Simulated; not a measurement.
**N on the 1x1 (100) surface of rock-salt TiC (cut with top plane C + Ti), one in a 2x1 cell, started at the site 'top Ti'**

Host crystal: rock-salt TiC, a metal or without a clear band gap (PBE).

Calculation: PBE (plane waves to 420 eV, PAW).

Set-up: 17 atoms, 6.6 Å thick at the start under the adsorbate (thin: gaps and levels are the slab's own); mesh 5x10x1; 0.1 eV smearing; dipole correction on; 8 atoms held, the rest relaxed; symmetry of the start imposed; spin-polarised, no spin-orbit, no U, no dispersion correction. At the end it is bonded to Ti. In PBE this state lies 4.62 eV over the lowest of the starts that converged ('bridge C-Ti (span 2.2 Å)', where the adsorbate paired with a surface C atom).

| Item | Value |
|---|---|
| adsorption energy against ½ N2(g) | 4.60 eV |
| work function of the top face | 6.77 eV |
| change of the work function | 2.32 eV |
| change of the step from the bottom to the top vacuum level, against the clean slab | 2.25 eV |
| energy released by relaxation | 0.29 eV |
| height of the binding atom over the mean of the host atoms within 0.3 Å of the top one | 1.987 Å |
| magnetic moment of the cell | 1.97 μB |
| nearest host atoms of the binding atom | Ti at 1.93 Å, C at 2.96 Å, C at 2.96 Å |
| largest move of a host atom | 0.15 Å |
| cost | around 15 core-minutes (rough) |

A negative adsorption energy means that the adsorbate is more stable on the surface than in its reference.
